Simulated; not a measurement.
Take MoC (space group P-6m2, No. 187; a = 2.892 Å, c = 2.806 Å; a cell from a computed database, its experimental status unchecked; relaxed with 0.1 eV smearing) as the base.

Computed with PBEsol/PAW, no SOC.

For the base:

The pressure comes out as 0.0 GPa. The band gap comes out as zero.

Modification: every lattice vector is shortened by 3.65 %, atoms relaxed at fixed cell.

**Question.** What does the calculation give for the energy relative to the base after the change?

**Answer.** The energy increases by 160 meV/atom.

**Question.** Estimate the effect on the pressure.

**Answer.** The pressure (mean of the normal stresses, compression positive) goes from zero to 52.8 GPa.

**Question.** What happens to the band gap?

**Answer.** The band gap is still zero.

The cells carry an imposed strain or load. Stability against distortions was not tested. The final runs are not spin-polarised.
